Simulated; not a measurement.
## Unnamed-code run on a sheet of PbI2 (3 atoms in the cell): self-consistent single point

Level of theory: PBE, PAW files (plane waves; the unnamed code).

Input:

Unnamed-code input:
```yaml
# PbI2
crystal:
  lattice:
    - [4.678118, 0.000000, 0.000000]
    - [-2.339060, 4.051369, 0.000000]
    - [0.000000, 0.000000, 17.742214]
  atoms:
    - { symbol: Pb, position: [0.000000, 0.000000, 0.500000] }
    - { symbol: I, position: [0.333333, 0.666667, 0.605461] }
    - { symbol: I, position: [0.666667, 0.333333, 0.394539] }
basis:
  ecutwfc: 420.0
kpoints:
  mp_grid: { grid: [4, 4, 1] }
hamiltonian:
  xc: pbe
  pseudopotentials: { paw: { folder: ./paw }, kind: paw }
scf:
  occupations: { method: cold, width: 0.05 }
output:
  forces: true
  eigenvalues: true
  stress: true
```

Output (repeated stretches shortened):

```
WARN the atoms were moved onto the symmetric positions of the space group found under crystal.symmetry.tolerance 1.0e-5 (fractional …
WARN dft: RAYON_NUM_THREADS=1 ignored (pool sized by the plan → 1); use --threads N
Pseudopotentials: kind: paw
Pseudopotential: Pb, paw, valence charge 14
Pseudopotential: I, paw, valence charge 17
Crystal: 3 atoms, lattice volume = 336.264 Å³
Basis set: ecut = 420 eV, 6581 PW (Γ), exchange–correlation on 64×64×240 points (8 copies of the dense FFT grid, shifted against one another)
Bands: 29, of which v1, the nominal top of the filled ones, is band 24 counted from 1 (23 counted from 0)
Symmetry: 12 space group operations
Space group: P-3m1 (ITA 164), of the structure as read, at distance tolerance 7.0e-5 Å
k-points: 4 of 16
Initial density: superposition of atomic densities (neutral atoms: chi_scale 0, normalization atom)
Initial wavefunctions: pseudopotential atomic-orbital guess
Eigensolver: davidson
Functional: x = pbe(κ = 0.804, μ = 0.2195149727645171), c = pbe(β = 0.06672455060314922)
iter 1 solved again at ethr=2.08e-3 eV; its pass at ethr=3.10e-3 eV (dr2=9.97e-1 eV) is discarded
SCF iter   1: F=—  HF=-26937.105937 eV  |F-HF|=—  |Δ(HF+E_count)|=         —  Δρ=9.52e-3  dr2=9.70e-1  ethr=2.08e-3  ⟨swp⟩=1.0  Hψ=806  notcnv=0
all-band conjugate gradients solve this SCF's bands
preconditioner: auto → Resta (q_TF=auto, 1.972 Å⁻¹)
SCF iter   2: F=—  HF=-26936.870679 eV  |F-HF|=—  |Δ(HF+E_count)|=   2.35e-1  S|Δr|=    0.00e0  Δρ=3.99e-3  dr2=8.47e-2  ethr=2.02e-3  ⟨swp⟩=3.0  Hψ=181  notcnv=0
SCF iter   3: F=—  HF=-26936.861656 eV  |F-HF|=—  |Δ(HF+E_count)|=   9.02e-3  S|Δr|=    0.00e0  Δρ=2.14e-3  dr2=1.53e-2  ethr=1.76e-4  ⟨swp⟩=3.8  Hψ=254  notcnv=0  defer=4
SCF iter   4: F=—  HF=-26936.863838 eV  |F-HF|=—  |Δ(HF+E_count)|=   2.18e-3  S|Δr|=    0.00e0  Δρ=6.54e-4  dr2=1.03e-3  ethr=3.18e-5  ⟨swp⟩=2.0  Hψ=152  notcnv=0  defer=4
SCF iter   5: F=—  HF=-26936.864464 eV  |F-HF|=—  |Δ(HF+E_count)|=   6.27e-4  S|Δr|=    0.00e0  Δρ=1.25e-4  dr2=3.54e-5  ethr=2.14e-6  ⟨swp⟩=2.0  Hψ=144  notcnv=0  defer=4
SCF iter   6: F=—  HF=-26936.864541 eV  |F-HF|=—  |Δ(HF+E_count)|=   7.71e-5  S|Δr|=    0.00e0  Δρ=2.45e-5  dr2=1.85e-6  ethr=7.38e-8  ⟨swp⟩=2.5  Hψ=182  notcnv=0  defer=4
SCF iter   7: F=-26936.864543 eV  HF=-26936.864543 eV  |F-HF|=1.04e-7  |Δ(HF+E_count)|=   1.92e-6  S|Δr|=    0.00e0  Δρ=5.33e-6  dr2=8.57e-8  ethr=2.08e-10  ⟨swp⟩=12.0  Hψ=761  notcnv=0
SCF 1 converged in 7 iterations: F = -26936.864543 eV  dr2 = 8.57e-8
SCF converged after 7 iterations
Stability not checked (fill_not_monotonic)
Free energy (F): -26936.864543 eV
Harris-Foulkes:  -26936.864543 eV  (|F-HF|=1.04e-7)
Internal energy: -26936.864543 eV  (E = F + TS)
E sigma→0 (E₀):  -26936.864543 eV
Fermi energy:    -0.963662 eV
Step filling:    the computed levels leave a gap of 2.6020 eV = 52.0 smearing widths
--- Per-component energies (eV) ---
  E_band       = -1206.437414
  E_kinetic    = 607.549167
  E_local      = -20616.456243  (includes V_loc(G=0)·N_el)
  E_nonlocal   = 534.813366
  E_hartree    = 9773.598671
  E_xc         = -421.582426
  E_vxc        = -359.484755  (∫ρ·V_xc dr)
  E_paw        = -19956.573225  (= ΣΔE_a)
  E_vpaw       = -920.064206  (= ΣTr[D̂ρ^β])
  E_aug_tail   = -0.004993  (compensation charges beyond the density's cutoff)
  E_ewald      = 3141.791140
  E_smearing   = 0.000000  (= −TS)
  E_closure    = -0.000000  (closes the sum)
  Σ components = -26936.864543   (vs F -26936.864543, Δ=0.00e0)
--- Forces (eV/Å), atoms counted from 1 ---
  atom   1  Pb     0.00000000     0.00000000     0.00000000
  atom   2  I      0.00000000    -0.00000000    -0.04199135
  atom   3  I     -0.00000000     0.00000000     0.04199135
  max |Σ_I F_I| component: 6.94e-18 eV/Å
--- Stress (GPa, compression-positive) ---
       -0.063925       0.000000       0.000000
        0.000000      -0.063925      -0.000000
        0.000000      -0.000000      -0.074937
  P = ⅓ Tr σ = -0.0676 GPa (-0.676 kbar)
  The stress holds the Pulay correction. Without it, at fixed plane waves, as pw.x and ABINIT print it: P = -0.0732 GPa
--- Band table (eV) ---
  k-point 0: bands = ["-45.7041", "-45.7041", "-45.7040", "-45.7040", "-45.7031", "-45.7031", "-45.7028", "-45.7028", "-45.7027", "-45.7027", "-18.1265", "-18.1265", "-18.1212", "-18.1134", "-18.1134", "-13.7731", "-13.3088", "-8.7369", "-3.0801", [...]
  k-point 1: bands = ["-45.7041", "-45.7041", "-45.7041", "-45.7040", "-45.7031", "-45.7030", "-45.7027", "-45.7027", "-45.7027", "-45.7027", "-18.1406", "-18.1235", "-18.1184", "-18.1136", "-18.1096", "-13.5634", "-13.2110", "-8.9698", "-4.1121", [...]
  k-point 2: bands = ["-45.7041", "-45.7041", "-45.7040", "-45.7040", "-45.7030", "-45.7030", "-45.7027", "-45.7027", "-45.7027", "-45.7026", "-18.1553", "-18.1232", "-18.1197", "-18.1091", "-18.1031", "-13.2738", "-13.1577", "-9.2673", "-4.7733", [...]
  k-point 3: bands = ["-45.7041", "-45.7041", "-45.7040", "-45.7040", "-45.7030", "-45.7030", "-45.7027", "-45.7027", "-45.7027", "-45.7026", "-18.1464", "-18.1307", "-18.1138", "-18.1136", "-18.1059", "-13.2916", "-13.1402", "-9.2536", "-4.4493", [...]
```

The run converged in 7 iterations.

The starting cell was generated: these elements placed on a structure prototype, without a prior relaxation; it need not be a known phase or ordering of this composition. Its lattice was rescaled in the plane by a random factor within 2.5 % of one. Spin-orbit coupling is off. Another mesh or the band path of this cell gives a smaller gap, so this value is not converged in the mesh.
